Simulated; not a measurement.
# Worked example: self-consistent single point of NaSbF6 (P1, 8 atoms in the cell) in the unnamed code

Level of theory: HSE06, default PAW files made with PBE (plane waves; the unnamed code).

Input as run:

Unnamed-code input:
```yaml
# NaSbF6
crystal:
  lattice:
    - [0.000000, 4.134605, 4.134605]
    - [4.134605, 0.000000, 4.134605]
    - [4.134605, 4.134605, 0.000000]
  atoms:
    - { symbol: Na, position: [0.500436, 0.505096, 0.501327] }
    - { symbol: Sb, position: [0.001314, 0.003560, -0.005616] }
    - { symbol: F, position: [0.772108, 0.768943, 0.226416] }
    - { symbol: F, position: [0.230276, 0.221068, 0.772387] }
    - { symbol: F, position: [0.230906, 0.771888, 0.775049] }
    - { symbol: F, position: [0.765218, 0.229620, 0.231199] }
    - { symbol: F, position: [0.774147, 0.227971, 0.768634] }
    - { symbol: F, position: [0.225595, 0.771855, 0.230604] }
basis:
  ecutwfc: 420.0 eV
kpoints:
  mp_grid: { grid: [3, 3, 3] }
hamiltonian:
  xc: hse06
  pseudopotentials: { kind: paw }
scf:
  occupations: { method: fixed }
output:
  forces: true
  eigenvalues: true
  stress: true
```

Log, with long lists cut:

```
WARN output.stress: scf.convergence.dr2_threshold = 1e-7 eV (the SCF's general default) is looser than the 8e-10 eV advised for a printed stress (1e-10 eV for …
WARN output.stress: scf.exx.energy_threshold = 1e-6 eV is looser than the 8e-8 eV advised for a stress under a hybrid functional (1e-8 eV for each atom of the …
Pseudopotentials: kind: paw
Pseudopotential: Na, paw, valence charge 9
Pseudopotential: Sb, paw, valence charge 15
Pseudopotential: F, paw, valence charge 7
davidson cushion auto → on  (no smearing: the cushion is to keep the highest requested band from converging to the state above it …
Crystal: 8 atoms, lattice volume = 141.362 Å³
Basis set: ecut = 420 eV, 2733 PW (Γ), exchange–correlation on 80×80×80 points (8 copies of the dense FFT grid, shifted against one another)
Bands: 41, of which v1, the nominal top of the filled ones, is band 33 counted from 1 (32 counted from 0)
Symmetry: 1 space group operations
Space group: P1 (ITA 1), of the structure as read, at distance tolerance 5.2e-5 Å
k-points: 14 of 27 (time reversal used)
PAW frozen core: Na, regenerated for the run's functional, and the local potential with it
PAW frozen core: Sb, regenerated for the run's functional, and the local potential with it
PAW frozen core: F, regenerated for the run's functional, and the local potential with it
Initial density: superposition of atomic densities (neutral atoms: chi_scale 0, normalization atom), corrected by the library's trained network
Initial wavefunctions: pseudopotential atomic-orbital guess
Eigensolver: davidson
Functional: x = pbe(κ = 0.804, μ = 0.2195149727645171), c = pbe(β = 0.06672455060314922), warm-up for x = pbe(κ = 0.804, μ = 0.2195149727645171) + 0.25 (exact − pbe) at short range (hse, ω = 0.20786987370883472 Å⁻¹), c = pbe(β = [...]
   [... inner SCF lines left out ...]
SCF 1 stopped early in 2 iterations: F = -12824.310418 eV  dr2 = 1.82e-4
Functional: x = pbe(κ = 0.804, μ = 0.2195149727645171) + 0.25 (exact − pbe) at short range (hse, ω = 0.20786987370883472 Å⁻¹), c = pbe(β = 0.06672455060314922); HSE06 as pw.x's `hse` composes it (authors' and Libxc's form: `xc: wpbeh`)
Exchange kernel: α = 0.2500, screened, ω = 0.2079 Å⁻¹, Wigner–Seitz truncation, v(0) = 1037.0345 eV·Å³, q-mesh 3×3×3, nearest image of the exchange supercell L = 17.54 Å, pair-density grid 24×24×24, without the augmentation charges, whose exchange [...]
SCF 2 stopped early in 7 iterations: F = -12827.709144 eV  dr2 = 2.59e-6
hybrid outer 1: dexx = +2.268e-2 eV, tail = 1.06e-4 eV
Exchange kernel: α = 0.2500, screened, ω = 0.2079 Å⁻¹, Wigner–Seitz truncation, v(0) = 1037.0345 eV·Å³, q-mesh 3×3×3, nearest image of the exchange supercell L = 17.54 Å, pair-density grid 24×24×24, without the augmentation charges, whose exchange [...]
SCF 3 converged in 6 iterations: F = -12827.709285 eV  dr2 = 2.32e-10
hybrid outer 2: dexx = +9.281e-7 eV, tail = 2.13e-8 eV, Δε = 7.79e-3 eV (about 1.74e-4 eV left of the loop's levels), ΔF = 3.20e-2 eV/Å (tail 3.41e-3)
Exchange kernel: α = 0.2500, screened, ω = 0.2079 Å⁻¹, Wigner–Seitz truncation, v(0) = 1037.0345 eV·Å³, q-mesh 3×3×3, nearest image of the exchange supercell L = 17.54 Å, pair-density grid 24×24×24, without the augmentation charges, whose exchange [...]
SCF 4 converged in 2 iterations: F = -12827.709285 eV  dr2 = 7.81e-11
hybrid outer 3: dexx = +5.148e-10 eV, tail = 2.06e-10 eV, Δε = 5.07e-5 eV (about 5.86e-6 eV left of the loop's levels), ΔF = 1.73e-4 eV/Å (tail 3.37e-4)
hybrid SCF converged: 3 outer / 15 inner (+2 warm-up), last move |dexx| = 5.15e-10 eV, tail = 2.06e-10 eV
Stability not checked (fock_operator)
Free energy (F): -12827.709285 eV
Frozen-core exchange: fock
Harris-Foulkes:  -12827.709285 eV  (|F-HF|=7.28e-12)
Internal energy: -12827.709285 eV  (E = F + TS)
E sigma→0 (E₀):  -12827.709285 eV
Fermi energy:    -3.537220 eV
--- Per-component energies (eV) ---
  E_band       = -1047.941614
  E_kinetic    = 1581.703525
  E_local      = -8627.788176  (includes V_loc(G=0)·N_el)
  E_nonlocal   = 921.775565
  E_hartree    = 3479.365030
  E_xc         = -523.896851
  E_vxc        = -602.663802  (∫ρ·V_xc dr)
  E_exx        = -244.359574  (= α·E_x^exact, valence–valence)
  E_paw        = -5947.662469  (= ΣΔE_a)
  E_vpaw       = -790.992059  (= ΣTr[D̂ρ^β])
  E_aug_tail   = 0.012261  (compensation charges beyond the density's cutoff)
  E_ewald      = -3466.668807
  E_core_change = -0.189789  (= ΣΔE_core)
  E_smearing   = -0.000000  (= −TS)
  E_closure    = 0.000000  (closes the sum)
  Σ components = -12827.709285   (vs F -12827.709285, Δ=0.00e0)
--- Forces (eV/Å), atoms counted from 1 ---
  atom   1  Na    -0.06865685    -0.07417807    -0.05902548
  atom   2  Sb     1.04602802     0.83619956    -1.68949704
  atom   3  F      0.01433011    -0.05307235     0.77556163
  atom   4  F      0.11151285    -0.03247779     0.90264034
  atom   5  F     -0.41955892    -0.06029807    -0.03769161
  atom   6  F     -0.73095311    -0.03318051     0.08033601
  atom   7  F      0.00338899    -0.13981605     0.00893139
  atom   8  F      0.04402476    -0.44306245     0.01882845
  max |Σ_I F_I| component: 1.16e-4 eV/Å
--- Stress (GPa, compression-positive) ---
        0.589990       0.040204       0.204747
        0.040205       0.614312       0.063748
        0.204747       0.063748       1.474283
  P = ⅓ Tr σ = 0.8929 GPa (8.929 kbar)
  The stress holds the Pulay correction. Without it, at fixed plane waves, as pw.x and ABINIT print it: P = 0.6104 GPa
--- Band table (eV; the first three rows and the last of 14) ---
  k-point 0: bands = ["-52.6413", "-32.1233", "-32.0914", "-31.4028", "-31.4008", "-31.3975", "-26.3392", "-25.3969", "-25.3607", "-25.2919", "-24.2043", "-24.2004", "-22.7781", "-22.7778", "-22.7767", "-10.4421", "-7.1535", "-7.1323", "-7.1177", [...]
  k-point 1: bands = ["-52.6413", "-32.1238", "-32.0919", "-31.4028", "-31.4008", "-31.3974", "-26.3263", "-25.3577", "-25.3202", "-25.2930", "-24.2836", "-24.2808", "-22.7947", "-22.7420", "-22.7409", "-10.2663", "-7.2758", "-7.0150", "-6.9970", [...]
  k-point 2: bands = ["-52.6413", "-32.1237", "-32.0919", "-31.4028", "-31.4008", "-31.3975", "-26.3249", "-25.3773", "-25.3465", "-25.2470", "-24.2838", "-24.2818", "-22.7947", "-22.7423", "-22.7407", "-10.2679", "-7.2825", "-7.0230", "-6.9843", [...]
  k-point 13: bands = ["-52.6413", "-32.1238", "-32.0922", "-31.4028", "-31.4008", "-31.3974", "-26.3001", "-25.3906", "-25.3520", "-25.2632", "-24.2840", "-24.2652", "-22.7771", "-22.7757", "-22.7417", "-10.1817", "-7.1832", "-6.9648", "-6.9531", [...]
```

The run converged, with 17 iterations in all over 4 SCF loops.

The starting cell comes from a database of computed structures (which also holds hypothetical and non-ambient phases and stackings), without a prior relaxation at this level. Its atoms were displaced at random from the sites of space group no. 225. Spin-orbit coupling is off. Forces in this geometry exceed 1 eV/Å. The unnamed code's pressure includes its estimate of the finite-basis (Pulay) stress.

Cost on one core of a shared machine: roughly 5 min.
